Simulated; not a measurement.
# Quick settings and what they miss: ZnS (P6_3mc, 28 atoms in the cell)

Self-consistent single point.

```
CELL_PARAMETERS angstrom
      3.84556     0.00000     0.00000
     -1.92278     3.33035     0.00000
      0.00000     0.00000    44.03169
ATOMIC_POSITIONS crystal
  Zn 0.66667 0.33333 0.07150
  Zn 0.33333 0.66667 0.57150
  Zn 0.00000 0.00000 0.64290
  Zn 0.00000 0.00000 0.14290
  Zn 0.33333 0.66667 0.78570
  Zn 0.66667 0.33333 0.28570
  Zn 0.00000 0.00000 0.35720
  Zn 0.00000 0.00000 0.85720
  Zn 0.66667 0.33333 0.92860
  Zn 0.33333 0.66667 0.42860
  Zn 0.33333 0.66667 0.21430
  Zn 0.66667 0.33333 0.71430
  Zn 0.33333 0.66667 0.00000
  Zn 0.66667 0.33333 0.50000
  S  0.33333 0.66667 0.48200
  S  0.66667 0.33333 0.98200
  S  0.33333 0.66667 0.05360
  S  0.66667 0.33333 0.55360
  S  0.66667 0.33333 0.33930
  S  0.33333 0.66667 0.83930
  S  0.00000 0.00000 0.41070
  S  0.00000 0.00000 0.91070
  S  0.66667 0.33333 0.76780
  S  0.33333 0.66667 0.26780
  S  0.00000 0.00000 0.19640
  S  0.00000 0.00000 0.69640
  S  0.66667 0.33333 0.12500
  S  0.33333 0.66667 0.62500
```

Method of the run: revPBE, PAW files made with PBE (plane waves).

Base settings: basis.ecutwfc = 30.9 Ry; kpoints.mp_grid.grid = 7 7 1; hamiltonian.xc = revpbe; hamiltonian.pseudopotentials = {kind: paw} (the program's default PAW files); scf.occupations.method = gaussian; scf.occupations.width = 0.0007 Ry.

Tight run (finer mesh or higher cutoff; not a proven limit): basis.ecutwfc: 30.9 Ry → 43.4 Ry; kpoints.mp_grid.grid: 7 7 1 → 10 10 2; scf.convergence.dr2_threshold: default (1e-07 eV) → 1e-09 eV. It gave top of the valence band (on the code's own zero) 5.59 eV; gap on the k-point mesh 2.15 eV; pressure 1.93 GPa; largest force (vector length) 0.032 eV/Å.

Quick runs, as changes from the base:
- A: the base itself
- B: basis.ecutwfc: 30.9 Ry → 24.6 Ry; kpoints.mp_grid.grid: 7 7 1 → 2 2 2; scf.occupations.method: gaussian → methfessel_paxton; scf.occupations.width: 0.0007 Ry → 0.01 Ry
- C: basis.ecutwfc: 30.9 Ry → 15.4 Ry; kpoints.mp_grid.grid: 7 7 1 → 4 4 4
- D: kpoints.mp_grid.grid: 7 7 1 → 4 4 4

Dashes: time of B, C, under 30 s.

Gaps are read on each run's own mesh, which may miss the band edges.

The count of work is k-points × plane waves × bands × iterations; it is no time. Core times come from one kind of shared machine and are given to one figure; runs under 30 s give none.

Pressures in the table are the program's without its Pulay estimate, at a fixed set of plane waves; the tight run's value above holds the estimate.

The starting cell comes from a database of computed structures (which also holds hypothetical and non-ambient phases and stackings), without a prior relaxation at this level. Its lattice was rescaled by a random factor within 2.5 % of one.

| run | energy less tight (meV/atom) | pressure less tight (GPa) | largest miss in a force vector (eV/Å) | gap on the mesh less tight (eV) | count of work / tight | core time / tight (rough) |
|---|---|---|---|---|---|---|
| A | 3.1 | -0.08 | 0.000 | -0.002 | 0.12 | 0.2 |
| B | 295.9 | 2.22 | 0.254 | -0.049 | 0.043 | – |
| C | 2636.3 | -104.83 | 0.017 | 0.339 | 0.071 | – |
| D | 13.5 | 0.07 | 0.014 | -0.006 | 0.18 | 0.2 |

Among the runs at the tight run's level, the energy misses run from 3.1 to 2636.3 meV/atom.

Left out of this page: 1 run of the series with a known weakness of the program; 1 run of the series unsound by tests on forces, stress, charge or solver warnings.

Keys are those of the program.
